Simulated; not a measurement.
The starting structures come from a database of crystals and need not be the phases stable at ambient conditions.

Data:

```
CrNaO2
1.0
    1.49540     0.86337     5.25411
   -1.49540     0.86337     5.25411
    0.00000    -1.72674     5.25411
Na Cr O
1 1 2
Direct
  0.50000   0.50000   0.50000
  0.00000   0.00000   0.00000
  0.26720   0.26720   0.26720
  0.73280   0.73280   0.73280
```

Space group of this cell: R-3m. The cell is taken as given; by PBEsol+U its mean pressure is 1.7 GPa.

Signs of the converged moments (0: under 0.4 μB), in the order of the atoms: 0 + 0 0.

Imposed collinear ferromagnetic reference state. Couplings at constrained moments on a 10×10×10 mesh, U_eff Cr 4.70 eV. Fermi-Dirac width 0.05 eV. Tables hold the largest couplings alone. The code flags the spin-wave stiffness as unsettled on this mesh, so distant couplings and the temperatures carry a mesh error.

The couplings belong to E = −Σ(i≠j) J_ij e_i·e_j (unit vectors, each pair twice).

Problem. Predict the site moments and the largest exchange couplings from PBEsol+U run with an electronic-structure code.

Solution. Moments (μB, in spheres of 0.41 times each site's shortest bond): Cr2 2.53.

| site | partner | distance (Å) | neighbours | J (meV) |
|---|---|---|---|---|
| Cr2 | Cr2 | 2.99 | 6 | 0.86 |
| Cr2 | Cr2 | 5.98 | 6 | -0.19 |

Problem. What do the couplings say of this order and of its ordering temperature?

Solution. By PBEsol+U at this U, the imposed order is stable against small rotations on this mesh, though it was not shown to be the lowest. Real NaCrO2 is an antiferromagnet with antiferromagnetic nearest-neighbour coupling in its triangular Cr layers, so the ferromagnetic sign found here is a miss of the method. For the imposed order, the couplings give 12 K (Tyablikov) and 34 K (mean field) for classical moments.
